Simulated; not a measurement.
NaH (rock salt), cell Na32H32, fixed volume of 14.53 Å³/atom, with masses H 2.014 u (other elements natural); nuclei sampled by path-integral MD with a finite ring of beads (0.4 ps or more). The numbers are results of PBE (plane waves, PAW), not measurements. One k-point. By the program's own estimate these rings hold the quantum spread of harmonic modes up to 950 cm⁻¹ to 2.6 % at the worst; if the kinetic energy errs by twice that share (a guess), it is low by up to some 2.5 meV.

```json
[
 {"T (K)": "150", "beads": "10", "3k_BT/2 (meV)": "19.4", "quantum kinetic energy (meV/atom)": "?", "its block error (meV)": "0.11"},
 {"T (K)": "300", "beads": "6", "3k_BT/2 (meV)": "38.8", "quantum kinetic energy (meV/atom)": "48.1", "its block error (meV)": "0.05"}
]
```

Question: Use an Einstein model of the phonons, K = (3/4)ħω coth(ħω/2k_BT), fixed at the 300 K row, to predict the withheld kinetic energy.

Answer: K = 48.1 meV at 300 K needs ħω = 45 meV. At 150 K this gives 35.9 meV; the path-integral run gave 34.8 meV, 1.1 meV below the model. That is within the block and bead errors together.
